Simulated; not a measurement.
**Pressure series in SiS2**

Start from SiS2 (space group Ibam, No. 72; made of chains).

```xyz
6
Lattice="-3.1936 5.5630 2.7961 3.1936 -5.5630 2.7961 3.1936 5.5630 -2.7961" Properties=species:S:1:pos:R:3 pbc="T T T"
S      2.0379     4.4104     2.7961
S      1.1557    -1.1526     2.7961
S      2.0379     6.7156     0.0000
S      1.1557     1.1526     0.0000
Si     0.0000     0.0000     4.1941
Si     0.0000     0.0000     1.3980
```

Cell and atoms are relaxed at each pressure.

All numbers come from an electronic-structure code, PBE, PAW, cutoff 420 eV, spin-orbit coupling left out, earlier PAW set.

Candidates:
(a) pressure 30 GPa
(b) pressure 9 GPa
(c) pressure 60 GPa
(d) pressure 1.8 GPa

Before the change:

* **Band gap**: 3.10 eV

Q: Order them by band gap, highest first.

A: (d) pressure 1.8 GPa (2.66 eV), (b) pressure 9 GPa (2.14 eV), (a) pressure 30 GPa (0.69 eV), (c) pressure 60 GPa (zero)

The mesh was chosen for an insulator and is coarse for the gapless case. The cell's shape changes strongly under load, already at 1.8 GPa, as the loosely bound chains are pushed together. At 60 GPa the chains have joined into a network with more S atoms around each Si, so the gapless case is no longer a chain crystal. Load acts through the strain it causes; cell and atoms are relaxed under it. Whether these cells are dynamically stable was not tested. No other phases were tried under pressure. All final runs are without spin polarisation. No dispersion term is included, so the chains lie much too far apart in the unloaded cell, and part of the change up to 1.8 GPa only closes that excess space.
